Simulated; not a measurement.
For PdTe (model structure, Cmcm, No. 63, 4 atoms in the cell), PBEsol (PAW) gives:

```
Quantity                Value
---------------  ------------
bulk modulus B0       119 GPa
cohesive energy  3.92 eV/atom
```

**Question.** What does r²SCAN (PAW) give for the same quantities?

**Answer.** 
- bulk modulus: 94.2 GPa (drops by 21 %)
- cohesive energy: 3.41 eV/atom (decreases by 0.51 eV/atom)

Changes are worked out from the printed values.

Unless a cell is named, each level is at its own relaxed cell (PBEsol 19.91, r²SCAN 20.80 Å³/atom).

Levels without +SOC leave out spin–orbit coupling, which shifts energies and cells of such heavy elements.

Caveats: the bulk modulus is −V dP/dV from two relaxed cells at ±2 % in volume (PBEsol, r²SCAN). The program's density-functional and Hartree–Fock values are scalar-relativistic unless marked +SOC, with PAW data made under PBE.

A model structure was made by putting elements into a prototype or built by hand; it is no filed structure, need not be a known phase, and can be a saddle point held by its symmetry.
